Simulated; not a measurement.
Consider MoTe2 in the 2H-MoS2 type structure (space group P6_3/mmc, No. 194; a = 3.542 Å, c = 14.182 Å; layered, stacked along the Cartesian z axis).

Calculations: r2SCAN+rVV10, scalar-relativistic without spin-orbit coupling, earlier PAW set.

For the base:

The density is 7.57 g/cm³ and the c/a ratio comes out as 4.004. The band gap is 0.87 eV.

One thing is altered: the layers are restacked (two layers a cell, second turned by 180° and shifted by a/√3 one way, start P6_3/mmc; a/√3 is a third of the long diagonal of a hexagonal layer's cell, and shifts in brackets are in units of the in-plane vectors) and relaxed.

Starting cell:

```
CELL_PARAMETERS angstrom
     -1.77097    -3.06740     0.00000
     -1.77097     3.06740     0.00000
      0.00000     0.00000   -14.18201
ATOMIC_POSITIONS crystal
  Te 0.33333 0.66667 0.00000
  Mo 0.66667 0.33333 0.87347
  Te 0.33333 0.66667 0.74695
  Te 0.00000 0.00000 0.50000
  Mo 0.66667 0.33333 0.37347
  Te 0.00000 0.00000 0.24695
```

Problem. Estimate the effect on the density.

Solution. The density drops by 0.184 g/cm³ (7.57 g/cm³ → 7.38 g/cm³).

Problem. Predict the new c/a ratio.

Solution. The c/a ratio grows by 0.084 (4.004 → 4.088).

Problem. Predict the new band gap.

Solution. The band gap goes up by 0.14 eV (0.87 eV → 1.01 eV).

Problem. Predict the new energy relative to the base.

Solution. The energy increases by 13 meV/atom.

Spin-orbit coupling, missing from the scalar runs, can matter with Te. Stability against distortions was not tested.
